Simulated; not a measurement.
# Pressure series in LiC

The reference is LiC (space group Immm, No. 71).

```xyz
4
Lattice="-1.7866 2.4025 2.6523 1.7866 -2.4025 2.6523 1.7866 2.4025 -2.6523" Properties=species:S:1:pos:R:3 pbc="T T T"
Li     0.0000     2.4025     1.2655
Li     1.7866     0.0000     1.3868
C      0.0000     4.1766     0.0000
C      0.0000     0.6284     0.0000
```

Cell and atoms are relaxed at each pressure.

Calculations: PBEsol (PAW; 420 eV plane waves; scalar-relativistic without spin-orbit coupling).

```json
[
 {"P (GPa)": "-2.00", "V (Å³/atom)": "12.002"},
 {"P (GPa)": "-1.00", "V (Å³/atom)": "11.672"},
 {"P (GPa)": "1.80", "V (Å³/atom)": "10.940"},
 {"P (GPa)": "4.20", "V (Å³/atom)": "10.456"},
 {"P (GPa)": "9.00", "V (Å³/atom)": "9.718"},
 {"P (GPa)": "18.00", "V (Å³/atom)": "8.774"},
 {"P (GPa)": "30.00", "V (Å³/atom)": "7.945"},
 {"P (GPa)": "45.00", "V (Å³/atom)": "7.240"},
 {"P (GPa)": "60.00", "V (Å³/atom)": "6.730"}
]
```

Fit a third-order Birch–Murnaghan equation of state.

Least squares on P(V) = (3B₀/2)[(V₀/V)^(7/3) − (V₀/V)^(5/3)]·[1 + (3/4)(B₀′ − 4)((V₀/V)^(2/3) − 1)] gives V₀ = 11.38 Å³/atom, B₀ = 42 GPa and B₀′ = 3.8.

Between the base and pressure 4.2 GPa the gap moves from 3.16 eV to 2.98 eV, a mean slope of -43 meV/GPa.

Load acts through the strain it causes; cell and atoms are relaxed under it. Whether these cells are dynamically stable was not tested. No other phases were tried under pressure.
